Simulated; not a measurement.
The starting structures come from a database of crystals and need not be the phases stable at ambient conditions.

Consider the following.

```xyz
3
Lattice="3.7175 0.0000 0.0000 0.0000 6.0869 0.0000 1.8588 0.0000 3.2195" Properties=species:S:1:pos:R:3 pbc="T T T"
Hf     0.0000     0.0000     0.0000
Se     3.7175     1.5872     2.1463
Se     1.8588     4.4998     1.0732
```

The cell was relaxed by PBE-D3(BJ); by r2SCAN it stands under a pressure of 1.6 GPa.

Transport runs along the normal of the first two printed cell vectors, the (100) plane of the conventional cell.

No gap correction and no spin-orbit coupling; mid-gap is the computed energy nearest the middle.

**Question.** Compute, with r2SCAN, the band gap and the smallest decay constant κ at mid-gap.

**Answer.** Gap 0.58 eV on a 10×6×10 mesh; κ = 0.095 1/Å, at the zone centre.
